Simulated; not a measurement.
Migration barriers of dopant-vacancy pairs in covalent semiconductors: PBE bands (plane waves to 420 eV, PAW, climbing-image NEB) beside r2SCAN single points (500 eV) at the PBE geometries. Forward barriers of single hops from the lowest site run, static nuclei, no finite-size correction. The rows are a random draw from the bands that converged and passed our checks of state and shape. Saddle orders were checked for a part of the study's bands only and are not shown. Vacancies start on their lattice site; split forms were not set up. Charge states are imposed. On the single k-point used for InP, the end of row 2 lies 0.08 eV below its start, though a denser mesh puts them level: the InP barriers, and small differences between them, carry a mesh error of about that size.

```tsv
Defect	Route	Hop (Å), direction in the unit cell	End over start, densest mesh run (eV)	Cell and PBE mesh	r2SCAN k-points	PBE (eV)
S-vacancy pair (S on P, P vacant) in zinc-blende AlP, charge 0	a nearby P jumps into the vacancy (S-vacancy distance between ideal sites 3.90 Å throughout)	3.65 along (-0.47, 0.46, 0.02)	0.00	64 sites, 2×2×2 shifted	same mesh	1.81
Si-vacancy pair (Si on In, In vacant) in zinc-blende InP, charge -2	a nearby In jumps into the vacancy (Si-vacancy distance between ideal sites 4.21 Å throughout)	3.93 along (0.47, 0.47, 0.00)	0.00	64 sites, one k-point at (0.250, 0.250, 0.250)	same mesh	1.41
Sc-vacancy pair (Sc on Al, Al vacant) in zinc-blende AlP, charge -3	a nearby Al jumps into the vacancy (Sc-vacancy distance between ideal sites 3.90 → 6.75 Å)	3.68 along (0.47, 0.00, -0.47)	0.10	64 sites, 2×2×2 shifted	same mesh	1.50
In-vacancy pair (In on Al, Al vacant) in zinc-blende AlP, charge -3	a nearby Al jumps into the vacancy (In-vacancy distance between ideal sites 3.90 → 5.51 Å)	3.71 along (0.00, 0.48, -0.47)	0.02	64 sites, 2×2×2 shifted	same mesh	1.56
Ga-vacancy pair (Ga on Al, Al vacant) in zinc-blende AlP, charge -3	a nearby Al jumps into the vacancy (Ga-vacancy distance between ideal sites 3.90 Å throughout)	3.71 along (0.48, 0.48, 0.00)	0.00	64 sites, 2×2×2 shifted	same mesh	1.66
In-vacancy pair (In on Al, Al vacant) in zinc-blende AlP, charge -3	a nearby Al jumps into the vacancy (In-vacancy distance between ideal sites 3.90 Å throughout)	3.74 along (0.48, 0.48, 0.00)	0.00	64 sites, 2×2×2 shifted	same mesh	1.77
Si-vacancy pair (Si on In, In vacant) in zinc-blende InP, charge -2	a nearby In jumps into the vacancy (Si-vacancy distance between ideal sites 4.21 Å throughout)	3.87 along (-0.46, 0.00, 0.46)	0.00	64 sites, one k-point at (0.250, 0.250, 0.250)	same mesh	1.49…
Sc-vacancy pair (Sc on Al, Al vacant) in zinc-blende AlP, charge -3	a nearby Al jumps into the vacancy (Sc-vacancy distance between ideal sites 3.90 Å throughout)	3.78 along (-0.49, 0.00, 0.49)	0.00	64 sites, 2×2×2 shifted	same mesh	1.70
```

Task: What does r2SCAN give for each row, and how does it differ from PBE over these rows?

Result: In the order of the rows: 2.01, 1.58, 1.69, 1.71, 1.82, 1.92, 1.53, 1.90 eV. Against PBE it lies higher in 8 of 8 rows and lower in 0 (differences over 0.03 eV). The mean difference is +0.16 eV (median +0.17) and the mean size 0.16 eV; the largest, +0.20 eV, is in row 8.
